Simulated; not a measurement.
zinc blende ZnSe, (110) cell, strained to GaAs +1.0% (held in plane at the lattice of GaAs strained by +1 %) (the substrate's cell is 0.1 % off cubic on its mesh, so the two in-plane strains differ): strain +1.26 and +1.16 % in plane, -0.80 % along the normal after relaxing.

```
CELL_PARAMETERS angstrom
      4.10481     0.00000     0.00000
      0.00000     5.79918     0.00000
      0.00000     0.00000     4.02124
ATOMIC_POSITIONS crystal
  Zn 0.00000 0.00153 0.00000
  Se 0.50000 0.24847 0.00000
  Zn 0.50000 0.50153 0.50000
  Se 0.00000 0.74847 0.50000
```

Values marked by level come from PBE (plane waves to 420 eV, PAW); r2SCAN (plane waves to 500 eV, PAW); PBE with spin-orbit coupling (plane waves to 420 eV, PAW); HSE06 (plane waves to 420 eV, PAW); HSE06 with spin-orbit coupling (plane waves to 420 eV, PAW). Geometries and values that name no level are of the first. Values not marked SOC have no spin–orbit coupling; PBE gaps are too small against experiment. Its k-point mesh 8×6×8, Fermi–Dirac width 0.01 eV. HSE06 ran on meshes of its own (5×4×5, 4×3×4); its edges and gaps are taken over the mesh and over extra points off it, mostly where PBE has its edges.

All levels ran on one geometry.

```tsv
level	mesh	gap (eV)	valence edge over the mean potential (eV)	conduction edge (eV)
PBE	8×6×8	1.02	1.30	2.33
r2SCAN	8×6×8	1.58	0.99	2.57
HSE06	5×4×5	2.11	0.68	2.79
PBE+SOC	8×6×8	0.92	1.40	2.33
HSE06+SOC	4×3×4	2.01	0.79	2.80
```
